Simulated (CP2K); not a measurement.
Input and output of a self-consistent single point for CuZn (P1, 2 atoms in the cell) (CP2K).

Method: CP2K 2026.2 with PBE, GPW, DZVP-MOLOPT-SR-GTH basis, GTH-PBE potentials (GTH_POTENTIALS).

The change in words: atoms moved at random. Reference geometry:
```
CELL_PARAMETERS angstrom
      2.99277     0.00000     0.00000
      0.00000     2.99277     0.00000
      0.00000     0.00000     2.99277
ATOMIC_POSITIONS crystal
  Zn 0.50000 0.50000 0.50000
  Cu 0.00000 0.00000 0.00000
```

Reference input (self-consistent single point, DFT PBE, GPW, DZVP-MOLOPT-SR-GTH basis, GTH-PBE potentials (GTH_POTENTIALS)): CUTOFF = 600 Ry; REL_CUTOFF = 60 Ry; SMEAR/METHOD = GAUSSIAN; SIGMA = 0.272 eV; KPOINTS/SCHEME = MONKHORST-PACK 7 7 7; XC_FUNCTIONAL = PBE; Zn/BASIS_SET = DZVP-MOLOPT-SR-GTH; Zn/POTENTIAL = GTH-PBE-q12; Cu/BASIS_SET = DZVP-MOLOPT-SR-GTH; Cu/POTENTIAL = GTH-PBE-q11; METHOD = GPW; EPS_DEFAULT = 1e-10. This run's input differs from it in these lines:

```diff
@@ -68,4 +68,4 @@
       SCALED
-      Zn       0.50000000     0.50000000     0.50000000
-      Cu       0.00000000     0.00000000     0.00000000
+      Zn       0.50904800     0.49702100     0.49826600
+      Cu      -0.00904800     0.00297900     0.00173400
     &END COORD
```

Log, with long lists cut:

```
 SCF WAVEFUNCTION OPTIMIZATION

  Step     Update method      Time    Convergence         Total energy    Change
     1 NoMix/Diag. 0.30E+00      -     1.55598530      -108.7948753220 -1.09E+02
     2 Broy./Diag. 0.30E+00      -     0.18084995      -110.0879855551 -1.29E+00
     3 Broy./Diag. 0.30E+00      -     0.03687850      -108.5273657992  1.56E+00
     4 Broy./Diag. 0.30E+00      -     0.01150918      -108.6968702900 -1.70E-01
     5 Broy./Diag. 0.30E+00      -     0.00988719      -108.6693889622  2.75E-02
     6 Broy./Diag. 0.30E+00      -     0.00399059      -108.6310756815  3.83E-02
   [... 2 lines left out ...]
     9 Broy./Diag. 0.30E+00      -     0.00002986      -108.6613388784  2.56E-03
    10 Broy./Diag. 0.30E+00      -     0.00000750      -108.6613336367  5.24E-06
    11 Broy./Diag. 0.30E+00      -     0.00000313      -108.6613324263  1.21E-06
    12 Broy./Diag. 0.30E+00      -     0.00000044      -108.6613297642  2.66E-06
  *** SCF run converged in    12 steps ***

  Overlap energy of the core charge distribution:               0.00000000698043
  Self energy of the core charge distribution:               -144.05306736421903
  Core Hamiltonian energy:                                     47.18661750436809
  Hartree energy:                                               4.97687307446186
  Exchange-correlation energy:                                -16.77120090110788
  Smearing free energy correction:                             -0.00055208479265
  Fermi energy:                                                 0.23410108461623

  Total energy:                                              -108.66132976416679
  Total energy (extrapolated to sigma->0):                   -108.66105372177047

                     Mulliken Population Analysis

   [... lines left out ...]

 STRESS| Analytical stress tensor [bar]
 STRESS|                        x                   y                   z
 STRESS|      x       -1.68686642055E+04  -9.50223514996E+02  -5.54680329116E+02
 STRESS|      y       -9.50223514996E+02  -1.56310502968E+04   1.98144081822E+02
 STRESS|      z       -5.54680329116E+02   1.98144081822E+02  -1.55166513425E+04
 STRESS| 1/3 Trace                                            -1.60054552816E+04
```

The run converged in 12 iterations. Against the reference run the free energy rises by 4.0 meV/atom, the pressure goes from -1.77 to -1.60 GPa and the largest force goes from 0.000 to 0.291 eV/Å.

The starting cell has typed, rounded lattice constants, without a prior relaxation at this level. Its lattice was rescaled by a random factor within 2.5 % of one. For this run, on top of that: atoms moved at random. Spin polarisation is off. Values carry the incompleteness of an atom-centred basis.

Cost on one core of a shared machine: roughly 40 s.
